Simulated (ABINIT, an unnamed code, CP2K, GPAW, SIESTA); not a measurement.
## Code comparison for K2S (Fm-3m, 3 atoms in the cell)

Band-structure calculation.

```
CELL_PARAMETERS angstrom
      0.00000     3.79850     3.79850
      3.79850     0.00000     3.79850
      3.79850     3.79850     0.00000
ATOMIC_POSITIONS crystal
  K  0.75000 0.75000 0.75000
  K  0.25000 0.25000 0.25000
  S  0.00000 0.00000 0.00000
```

Shared settings, as the unnamed code writes them: kpoints.mp_grid.grid = 5 5 5; scf.occupations.method = fermi_dirac; scf.occupations.width = 0.01 eV. Potentials and cutoffs stand in the table.

| code | model | gap along the path (eV) | smallest direct gap (eV) | cutoff |
|---|---|---|---|---|
| CP2K | PBE, GPW, DZVP-MOLOPT-SR-GTH basis, GTH-PBE potentials (GTH_POTENTIALS) | 2.23 | 2.37 | grid 500 Ry |
| SIESTA | GGA PBE, numerical atomic orbitals DZP, PseudoDojo PBE standard norm-conserving potentials (rewritten from UPF to PSML) | 1.87 | 1.88 | grid 300 Ry |
| unnamed code | PBE, PAW files | 2.19 | 2.32 | default |
| GPAW | PBE, GPAW PAW datasets PBE (gpaw-data 1.0.1) | 2.19 | 2.32 | 600 eV |
| ABINIT | PBE, PAW (JTH v2.0 PBE PAW) | 2.19 | 2.32 | 21 Ha |

The spread over the programs that give each value: gap along the path within 0.36 eV; smallest direct gap within 0.49 eV.

CP2K and SIESTA use small atom-centred bases, whose incompleteness enters pressures, forces and empty levels differently from a plane-wave cutoff.

In the gap along the path, SIESTA stands apart from the plane-wave programs.

The starting cell comes from a database of computed structures (which also holds hypothetical and non-ambient phases and stackings), without a prior relaxation at this level. Its lattice was rescaled by a random factor within 2.5 % of one.

Left out of this page: Quantum ESPRESSO, Elk and FLEUR (not drawn, or without a comparable value).

Keys are those of the unnamed code.
